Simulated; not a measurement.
```
CELL_PARAMETERS angstrom
      6.65977     0.00000     0.00000
      0.00000     6.30568     0.00000
      0.00000     0.00000    12.24487
ATOMIC_POSITIONS crystal
  Zn 0.99492 0.99824 0.00271
  S  0.00000 0.36916 0.00614
  Zn 0.67174 0.49824 0.00271
  S  0.66667 0.86916 0.00614
  Zn 0.49835 0.99772 0.16095
  S  0.50034 0.37135 0.15772
  Zn 0.16832 0.49772 0.16095
  S  0.16633 0.87135 0.15772
  Zn 0.99835 0.99772 0.31436
  S  0.00034 0.37135 0.31758
  Zn 0.66832 0.49772 0.31436
  S  0.66633 0.87135 0.31758
  Zn 0.49492 0.99824 0.47260
  S  0.50000 0.36916 0.46917
  Zn 0.17174 0.49824 0.47260
  S  0.16667 0.86916 0.46917
  Cd 0.00201 0.99546 0.64495
  S  0.03255 0.39608 0.64088
  Cd 0.66466 0.49546 0.64495
  S  0.63412 0.89608 0.64088
  Cd 0.50201 0.99546 0.83036
  S  0.53255 0.39608 0.83443
  Cd 0.16466 0.49546 0.83036
  S  0.13412 0.89608 0.83443
```

Level of theory: PBE (plane waves to 420 eV, PAW). Scalar-relativistic, without spin–orbit coupling; PBE gaps are too small against experiment. Its k-point mesh 4×4×2, Fermi–Dirac width 0.01 eV.

Q: This cell holds two materials in layers. Name them, and give its gap.

A: A (11-20) superlattice of 4 layers of ZnS and 2 of CdS (both in the wurtzite type), in-plane lattice that of ZnS; the cell holds Zn8S12Cd4 (ZnS held in this type, which need not be the stable form).
- strain of bulk CdS held on this lattice, in plane and along the normal = -8.37 and -7.66 %, then +9.95 %
- PBE gap of the superlattice over the mesh and listed points off it = 1.68 eV
